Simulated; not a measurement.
## Generalised stacking-fault line: Al (fcc), {100} plane, cut in the gap of 2.02 Å, slip along <100>

All values below come from PBE (plane waves to 420 eV, PAW).

One fault in a tilted periodic cell of 8 layers (16.166 Å high, held); atoms relax along the normal alone, which with the held height raises the peaks somewhat. Slip vector 4.042 Å long. k-points: Γ-centred 14×14×3 mesh; occupations: Fermi-Dirac, 0.10 eV; spin polarisation not allowed. Scalar-relativistic, no spin-orbit coupling.

```
fraction of slip | γ (mJ/m²)
    0.000 |  0
    0.083 | #### 96
    0.167 | ############ 304
    0.250 | #################### 514
    0.333 | ########################## 675
    0.417 | ############################# 766
    0.500 | ############################## 791
    0.583 | ############################# 756
    0.667 | ######################### 657
    0.750 | ################### 498
    0.833 | ########### 300
    0.917 | #### 110
```

| Item | Value |
|---|---|
| highest fault energy on the line | 791 mJ/m² at 0.50 of the slip |
| inner minima (faults that can rest on this line) | none on the points computed |
| steepest rise (ideal shear stress of rigid slip, from neighbouring points) | 6.2 GPa |
| pressure of the held cell at the peak | 2.82 GPa |
